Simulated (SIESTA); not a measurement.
**A short convergence ladder for HfBrN (Pmmn, 6 atoms in the cell)**

```xyz
6
Lattice="3.5760 0.0000 0.0000 0.0000 4.1246 0.0000 0.0000 0.0000 8.9497" Properties=species:S:1:pos:R:3 pbc="T T T"
Hf     1.7880     0.0000     0.8600
Hf     0.0000     2.0623     8.0897
Br     1.7880     2.0623     6.0062
Br     0.0000     0.0000     2.9435
N      1.7880     2.0623     0.3047
N      0.0000     0.0000     8.6450
```

Base method: LDA PW92, numerical atomic orbitals TZP, PseudoDojo LDA standard norm-conserving potentials (rewritten from UPF to PSML) in SIESTA.

Base settings: XC.functional = LDA; XC.authors = PW92; potentials = PseudoDojo LDA standard; PAO.BasisSize = TZP; PAO.EnergyShift = 0.01 Ry; MeshCutoff = 400 Ry; kgrid.MonkhorstPack = 3 3 2; OccupationFunction = FD; ElectronicTemperature = 116.05 K; MaxSCFIterations = 150.

Core times come from one kind of shared machine, to one figure; runs under 30 s give none.

**The force threshold of a relaxation**

On HfBrN (Pmm2, 6 atoms in the cell): one atom moved by 0.15 angstrom.

In this ladder: MD.TypeOfRun = CG; MD.Steps = 40.

The mesh stays at the base's, so the ladder's end is converged at best in this setting alone.

Only quantities that move along the ladder and can be compared are tabulated; the gap is left out on so coarse a mesh.

```csv
MD.MaxForceTol,free energy less the last step's (meV/atom),largest force left (eV/Å),relaxation steps,core time / last (rough)
0.2 eV/Ang,0.25,0.1058,8,0.4
0.05 eV/Ang,0.02,0.0321,10,0.4
0.02 eV/Ang,0.01,0.0090,12,0.4
0.005 eV/Ang,0.01,0.0040,13,0.5
0.001 eV/Ang,0.00,0.0004,38,1
```

Coarsest MD.MaxForceTol that holds the largest force left within 0.02 eV/Å of the last step, with all finer ones: 0.02 eV/Ang, at about 0.4 of the last step's time; the step before is off by 0.032 eV/Å.

Coarsest MD.MaxForceTol that holds the free energy within 0.1 meV/atom of the last step, with all finer ones: 0.05 eV/Ang, at about 0.4 of the last step's time; the step before is off by 0.25 meV/atom.

On the base run: the starting cell comes from a database of computed structures (which also holds hypothetical and non-ambient phases and stackings), without a prior relaxation at this level. Its lattice was rescaled by up to half a per cent. Values carry the incompleteness of an atom-centred basis. In the base run, with a pressure of about -7 GPa the cell is away from its equilibrium volume at this level.
